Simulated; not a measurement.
**A computed series for MgS: response to strain**

Take MgS in the rock salt structure (space group Fm-3m, No. 225) as the base.

```
MgS
1.0
    0.00000     2.60152     2.60152
    2.60152     0.00000     2.60152
    2.60152     2.60152     0.00000
Mg S
1 1
Direct
  0.00000   0.00000   0.00000
  0.50000   0.50000   0.50000
```

Cartesian axes are those of the cell as printed.

Strains are applied to the cell and any free atomic positions relax; under biaxial strain the out-of-plane vector relaxes too.

Method: r2SCAN, PAW, 500 eV (scalar-relativistic without spin-orbit coupling).

Notes on the quantities. energy relative to the base: free energy F.

| case | band gap | energy relative to the base | volume per atom |
|---|---|---|---|
| base | 3.46 eV | 0 meV/atom | 17.61 Å³ |
| biaxial strain −3.00 %, plane normal [001], relaxed out of plane | 3.35 eV | +19 meV/atom | 16.87 Å³ |
| biaxial strain −2.50 %, plane normal [001], relaxed out of plane | 3.37 eV | +13 meV/atom | 16.99 Å³ |
| biaxial strain −2.00 %, plane normal [001], relaxed out of plane | 3.38 eV | +8.1 meV/atom | 17.11 Å³ |
| biaxial strain −1.50 %, plane normal [001], relaxed out of plane | 3.40 eV | +4.5 meV/atom | 17.24 Å³ |
| biaxial strain −1.00 %, plane normal [001], relaxed out of plane | 3.42 eV | +1.9 meV/atom | 17.36 Å³ |
| biaxial strain −0.50 %, plane normal [001], relaxed out of plane | 3.44 eV | +0.5 meV/atom | 17.48 Å³ |

Gaps are Kohn–Sham eigenvalue differences; semilocal functionals usually give less than the measured gap. Whether these cells are dynamically stable was not tested.
